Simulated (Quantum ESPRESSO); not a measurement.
# Variants of one calculation on Be2C (Fm-3m, 3 atoms in the cell)

```cif
data_C4Be8
_chemical_formula_sum 'Be8 C4'
_space_group_name_H-M_alt 'Fm-3m'
_space_group_IT_number 225
_space_group_name_Hall '-F 4 2 3'
_cell_length_a 4.32451
_cell_length_b 4.32451
_cell_length_c 4.32451
_cell_angle_alpha 90.000
_cell_angle_beta 90.000
_cell_angle_gamma 90.000
loop_
_atom_site_label
_atom_site_type_symbol
_atom_site_symmetry_multiplicity
_atom_site_Wyckoff_symbol
_atom_site_fract_x
_atom_site_fract_y
_atom_site_fract_z
_atom_site_occupancy
Be1 Be 8 c 0.25000 0.25000 0.25000 1
C1 C 4 a 0.00000 0.00000 0.00000 1
```
(The calculation used a cell of 3 atoms; values per cell refer to that cell.)

Base run A: PBE, PSlibrary PAW (PBE) pseudopotentials run with Quantum ESPRESSO, self-consistent single point.

Its settings: ecutwfc = 45 Ry; ecutrho = 360 Ry; occupations = smearing; smearing = fd; degauss = 0.000734986 Ry; potentials = {Be: Be.pbe-n-kjpaw_psl.1.0.0.UPF, C: C.pbe-n-kjpaw_psl.1.0.0.UPF}; K_POINTS = automatic 9 9 9 1 1 1; conv_thr = 1e-10 Ry.

The starting cell comes from a database of computed structures (which also holds hypothetical and non-ambient phases and stackings), without a prior relaxation at this level. The shifted mesh does not hold Γ, so a gap read on it misses any band edge there.

ΔF is the free energy per atom less that of run A. A dash stands where there is no value to compare (another energy zero or no entropy term, no result, no spin, no clean gap, or a mesh too coarse for one). Absolute energies have different zeros for different potentials, functionals, Hubbard and dispersion terms and are not compared across them.

Runs:
- B: nbnd: default → 20
- C: 3 x 1 x 1 supercell, mesh divided to match; K_POINTS: automatic 9 9 9 1 1 1 → automatic 3 9 9 1 1 1
- D: K_POINTS: automatic 9 9 9 1 1 1 → automatic 6 6 6 0 0 0
- E: conv_thr: 1e-10 Ry → 7.3e-06 Ry
- F: lattice scaled by 1.015; ecutwfc: 45 Ry → 27 Ry; ecutrho: 360 Ry → 216 Ry
- G: ecutwfc: 45 Ry → 22 Ry; ecutrho: 360 Ry → 176 Ry
- H: mixing_beta: default → 0.9
- I: input_dft: default → wc [Wu-Cohen GGA]
- J: mixing_beta: default → 0.5; mixing_mode: default → plain
- K: nosym: default → true

| run | ΔF (meV/atom) | pressure (GPa) | gap on the mesh (eV) | k-points | valence electrons |
|---|---|---|---|---|---|
| A | 0.00 | -0.11 | 1.514 | 85 | 8 |
| B | 0.00 | -0.11 | 1.514 | 85 | 8 |
| C | 0.00 | -0.11 | 1.514 | 70 | 24 |
| D | 1.98 | -0.13 | 1.170 | 16 | 8 |
| E | 0.00 | -0.07 | 1.518 | 85 | 8 |
| F | 80.7 | -14.58 | 1.447 | 85 | 8 |
| G | 219.1 | -14.69 | 1.458 | 85 | 8 |
| H | 0.00 | -0.11 | 1.515 | 85 | 8 |
| I | – | -2.12 | 1.457 | 85 | 8 |
| J | 0.00 | -0.11 | 1.515 | 85 | 8 |
| K | 0.00 | -0.11 | 1.515 | 365 | 8 |

Run F against A: The free energy goes up by 80.7 meV/atom, the pressure goes from -0.11 to -14.58 GPa and the gap on the mesh goes from 1.514 to 1.447 eV.

Run C against A: The free energy stays essentially unchanged (within 1 meV/atom), the pressure stays at -0.11 GPa and the gap on the mesh stays at 1.514 eV.
